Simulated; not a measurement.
Given:

```xyz
2
Lattice="0.0000 3.3073 3.3073 3.3073 0.0000 3.3073 3.3073 3.3073 0.0000" Properties=species:S:1:pos:R:3 pbc="T T T"
Rb     0.0000     0.0000     0.0000
Cl     3.3073     3.3073     3.3073
```

No spin polarisation.

Computed with r2SCAN (PAW, scalar-relativistic without spin-orbit coupling). k-mesh 9×9×9 (Γ-centred); smearing 0.05 eV (Fermi–Dirac).

Task: Predict the gap character.

Result: Direct at Γ.

Task: What electron mass does the calculation give?

Result: 0.43 mₑ (at Γ).

Task: Estimate the band gap.

Result: 5.55 eV.

Effective masses come from finite differences of ±0.01 Å⁻¹. Stability against distortions was not tested. The cell was made from NaCl by this change: Na → Rb.
